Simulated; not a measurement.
F on the (111) surface of silicon (2x2 Si adatom at T4; a constructed slab, bottom: 4 H on 4 bottom sites), one in a cell of 52 Å², started at the site 'top Si #2'

Calculation: PBE (plane waves to 420 eV, PAW).

Set-up: 38 atoms, 12.9 Å thick at the start with caps and adatoms under the adsorbate (thin: gaps and levels are the slab's own); mesh 3x3x1; 0.01 eV smearing; dipole correction on; 20 atoms held, the rest relaxed; symmetry of the start imposed; spin-polarised, ending with about 1.0 μB a cell; orders that need a larger cell were not tried, no spin-orbit, no U, no dispersion correction. At the end it is bonded to Si. In PBE it is, or lies within 0.03 eV of, the lowest of the starts that converged.

- adsorption energy against ½ F2(g) = -4.42 eV
- gap of the slab on its k-mesh = 0.21 eV
- highest filled level below the top vacuum level = 4.73 eV
- change of the step from the bottom to the top vacuum level, against the clean slab = 0.32 eV
- energy released by relaxation = 0.86 eV
- height of the binding atom over the mean of the host atoms within 0.3 Å of the top one = 0.259 Å
- magnetic moment of the cell = 1.00 μB
- nearest host atoms of the binding atom = Si at 1.64 Å, Si at 3.25 Å, Si at 3.25 Å
- largest move of a host atom = 0.44 Å
- caution = the clean host was not checked against rearrangement in a larger or rattled cell
- cost = about 16 core-minutes (a rough figure)

A negative adsorption energy means that the adsorbate is more stable on the surface than in its reference.
